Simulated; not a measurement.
The starting structures come from a database of crystals and need not be the phases stable at ambient conditions.

 Where the default PAW files enter, the runs use the earlier of the program's two default sets.

# Evanescent states of K₂MgH₄ (I4/mmm, not sure to be the ambient phase, 7 atoms a cell, 15.0 Å³ an atom) along the normal of (001)

Method: r2SCAN (plane waves, PAW).

The gap is the functional's own, uncorrected, and κ follows it; spin-orbit coupling is left out.

Energies count from the valence-band top; κ is the least over a 8×8 mesh across the current.

```tsv
E (eV)	κ (1/Å)	where
0.10	0.245	off Γ
0.30	0.343	off Γ
0.50	0.381	off Γ
0.70	0.406	off Γ
0.90	0.423	off Γ
1.10	?	off Γ
1.30	?	off Γ
1.50	?	off Γ
1.70	?	off Γ
1.90	?	off Γ
2.10	?	off Γ
2.30	?	off Γ
2.50	?	off Γ
2.70	?	off Γ
2.90	?	off Γ
3.10	?	off Γ
3.30	0.335	off Γ
3.50	0.295	off Γ
3.70	0.248	off Γ
3.90	0.189	off Γ
4.10	0.096	off Γ
```

Task: Complete the blanks.

Result: 
- 1.10, κ (1/Å): 0.435
- 1.30, κ (1/Å): 0.443
- 1.50, κ (1/Å): 0.447
- 1.70, κ (1/Å): 0.448
- 1.90, κ (1/Å): 0.446
- 2.10, κ (1/Å): 0.441
- 2.30, κ (1/Å): 0.434
- 2.50, κ (1/Å): 0.425
- 2.70, κ (1/Å): 0.413
- 2.90, κ (1/Å): 0.393
- 3.10, κ (1/Å): 0.371
